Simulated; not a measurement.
Functionals compared on H on the 1x1 (0001) surface of WC-type MoN (cut with top plane Mo), one in a 2x2 cell, started at the site 'hollow Mo-Mo-Mo', in the program (plane waves, PAW). The structure was relaxed with PBE; the other rows are single points on it, each with its references at the same level. Cutoff 420 eV.

Host crystal: WC-type MoN, a metal or without a clear band gap (PBE).

Slab: 29 atoms, 8.4 Å thick at the start under the adsorbate (thin: gaps and levels are the slab's own); k 6x6x1, smearing 0.1 eV, dipole-corrected; 12 atoms held, the rest relaxed; start symmetry kept, larger cells not searched; no spin, no spin-orbit, no U, no dispersion correction. At the end it is bonded to 3 Mo. In PBE it is, or lies within 0.03 eV of, the lowest of the starts that converged. These notes are the PBE run's. Adsorption energies are against ½ H2(g). A negative adsorption energy means that the adsorbate is more stable on the surface than in its reference.

```tsv
functional	adsorption energy (eV)	work function of the top face (eV)	change of the work function (eV)	rough cost of the single point
PBE	-1.12	4.89	0.03	–
RPBE	___	___	___	roughly 50 core-seconds
```

Task: Some entries are withheld; supply them.

Result: 
- RPBE, adsorption energy (eV): -0.97
- RPBE, work function of the top face (eV): 4.75
- RPBE, change of the work function (eV): 0.04

The program is an electronic-structure code.
